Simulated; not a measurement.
This concerns the surface energy of the Mg(0001) slab, the mean of its two faces. Reaction: 16 Mg (hcp) → cell A.

Cell A: a slab of Mg (hcp, P6₃/mmc) cut along (0001), 16 atoms, hexagonal cell of 3.20 Å (8.8 Å²), symmetry P-3m1, 39.1 Å thick under 16 Å of vacuum, in-plane vectors held at the crystal's; planes from bottom to top: Mg × 16; all atoms within 0.5 Å of the crystal's sites, so no reconstruction; spin state with PBE: run without spin, k-point mesh 16×16×1.
```yaml
crystal:
  lattice:
    - [3.19519, 0.00000, 0.00000]
    - [1.59760, 2.76712, 0.00000]
    - [0.00000, 0.00000, 55.05186]
  atoms:
    - { symbol: Mg, position: [0.66667, 0.66667, 0.14524] }
    - { symbol: Mg, position: [0.00000, 0.00000, 0.19294] }
    - { symbol: Mg, position: [0.66667, 0.66667, 0.24036] }
    - { symbol: Mg, position: [0.00000, 0.00000, 0.28749] }
    - { symbol: Mg, position: [0.66667, 0.66667, 0.33462] }
    - { symbol: Mg, position: [0.00000, 0.00000, 0.38179] }
    - { symbol: Mg, position: [0.66667, 0.66667, 0.42907] }
    - { symbol: Mg, position: [0.00000, 0.00000, 0.47634] }
    - { symbol: Mg, position: [0.66667, 0.66667, 0.52366] }
    - { symbol: Mg, position: [0.00000, 0.00000, 0.57093] }
    - { symbol: Mg, position: [0.66667, 0.66667, 0.61821] }
    - { symbol: Mg, position: [0.00000, 0.00000, 0.66538] }
    - { symbol: Mg, position: [0.66667, 0.66667, 0.71251] }
    - { symbol: Mg, position: [0.00000, 0.00000, 0.75964] }
    - { symbol: Mg, position: [0.66667, 0.66667, 0.80706] }
    - { symbol: Mg, position: [0.00000, 0.00000, 0.85476] }
```

Reference: Mg (hcp, P6₃/mmc), 2 atoms in the cell, a perfect crystal on lattice vectors that match the other cells', k-point mesh 16×16×9 on the run's own vectors.

Computed with an electronic-structure code (plane waves, PAW), the program's default PAW set, cutoff 420 eV. The structures are at rest with PBE, within the held lattices; other levels are single points on them. Neutral cells; Fermi-Dirac smearing of at most 0.10 eV in the solids, energies taken to zero width. The lattices are those relaxed with PBE, so at other levels the solids can be strained, which adds to the spread. A dispersion term (D3(BJ), or D4 for r2SCAN) was computed beside these levels and is taken off wherever the name lacks it. No zero-point or thermal terms. No structure search was made; lower ones may exist. Values are for these cell sizes.

### Question
Estimate the value that PBE returns for this input.

### Answer
0.53 J/m², for 16 Mg (hcp) → cell A.

### Question
List the value at the remaining levels and say how far they part.

### Answer
| Method | value (J/m²) | less PBE |
|---|---|---|
| PBE+D3(BJ) | 0.76 | 0.23 |

The levels span 0.23 J/m², from PBE (0.53) to PBE+D3(BJ) (0.76).

The program is a first-principles code.
